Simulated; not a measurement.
Input:

```yaml
crystal:
  lattice:
    - [4.10483, 0.00000, 0.00000]
    - [0.00000, 4.10483, 0.00000]
    - [2.05241, -2.05241, 2.77749]
  atoms:
    - { symbol: Be, position: [0.00000, 0.00000, 0.00000] }
    - { symbol: Te, position: [0.75000, 0.75000, 0.50000] }
```

No spin polarisation.

All numbers come from PBE (PAW; 420 eV plane waves; no spin-orbit coupling). Γ-centred 10×10×10 mesh, Fermi–Dirac width 0.05 eV.

Question: What gap character does the calculation give?

Answer: Indirect, Γ → M.

Question: What is the computed valence-band top at Γ (three highest levels, from the VBM)?

Answer: 0.00, -0.21, -0.21 eV.

Question: Estimate the hole mass.

Answer: 0.20 mₑ out of plane, 0.35 mₑ in plane (at Γ).

With Te present, leaving out spin-orbit coupling can change the band edges. The cells carry an imposed strain or load. Masses are band curvatures over ±0.01 Å⁻¹ around the edge. No phonon test of stability was made. The cell was made from BeTe in the zinc blende structure (space group F-43m, No. 216) by this change: biaxial strain +2.50 %, plane normal [001], relaxed out of plane.
